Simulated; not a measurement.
Start of a relaxation of hcp Zr (0 0 1) on 3C silicon carbide (1 1 1) (film strained to the substrate, started from cuts of the bulks and a machine-learned relaxation; slabs C6Si6 and Zr4, which can lie off the formulas), prepared with a machine-learned potential:

```xyz
16
Lattice="3.0971 0.0000 -0.0286 1.5486 2.6822 0.0232 0.2794 1.2539 25.2521" Properties=species:S:1:pos:R:3 pbc="T T T"
C      2.6959     0.1413     1.6728
C      1.1841     1.0536     4.2185
C      2.7390     1.9475     6.7620
C      4.3035     2.8090     9.2940
C      1.2139     0.9706    11.8401
C      2.7600     1.8181    14.4601
Si     2.6904     1.9362     1.1154
Si     2.7262     0.1645     3.5962
Si     1.1858     1.0602     6.1382
Si     2.7492     1.9248     8.6590
Si     4.3063     2.7688    11.1809
Si     1.2049     0.9355    13.7020
Zr     1.2214     2.6875    16.0653
Zr     2.7098     1.6506    18.7839
Zr     1.2785     2.2805    21.5328
Zr     2.9497     1.3857    24.2304
```

Method: PBE (plane waves to 420 eV, PAW). Spin–orbit coupling is left out; the runs are not spin-polarised. Its k-point mesh 12×12×1, Fermi–Dirac width 0.05 eV.

Held fixed: cell quantities a, b, gamma; free forces relaxed under 0.04 eV/Å.

What does it relax into, and how much energy is released?

The energy falls by 0.212 eV, and the end has space group P1.

```xyz
16
Lattice="3.0971 0.0000 -0.0313 1.5486 2.6821 0.0309 0.2586 1.3380 25.3411" Properties=species:S:1:pos:R:3 pbc="T T T"
C      2.6555     0.2266     1.7276
C      1.1327     1.0772     4.2758
C      2.7070     1.9273     6.8051
C      4.2812     2.7772     9.3333
C      1.2096     0.9447    11.8581
C      2.7838     1.7953    14.3995
Si     2.6492     2.0256     1.1262
Si     2.6748     0.1941     3.6177
Si     1.1520     1.0441     6.1736
Si     2.7262     1.8941     8.7008
Si     4.3004     2.7437    11.2284
Si     1.2287     0.9124    13.7532
Zr     1.2525     2.6592    16.1754
Zr     2.8224     1.7265    18.8327
Zr     1.3140     2.5502    21.6058
Zr     2.8859     1.6134    24.2761
```
